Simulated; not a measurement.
Consider TaN in the rock salt structure (space group Fm-3m, No. 225; a = 4.417 Å). Axes: x, y, z lie along the cube axes.

Computed with Kohn–Sham DFT with the PBE functional, run with PAW and 420 eV plane waves, without spin-orbit coupling.

Base values:

```
Item                             Value
-----------------------------  -------
Pressure                       0.0 GPa
Shortest interatomic distance  2.209 Å
Band gap                          zero
```

Now apply this change: the symmetric strain tensor [-0.0138 0.0013 -0.0029; 0.0013 0.0035 -0.0049; -0.0029 -0.0049 -0.0080], atoms relaxed at fixed cell.

Q: What does the calculation give for the energy relative to the base, pressure, shortest interatomic distance and band gap after the change?

A: The energy goes up by 7.3 meV/atom; the pressure (mean of the normal stresses, compression positive) goes from zero to 6.5 GPa; the shortest interatomic distance decreases by 0.0305 Å (2.209 Å → 2.178 Å); the band gap is still zero.

Without a gap, meshes like the base's 18×18×18 leave anisotropic stresses uncertain by several tenths of a GPa, and small strain energies with them. Stability against distortions was not tested. All final runs are without spin polarisation. This is not the structure that TaN has at room temperature and ambient pressure.
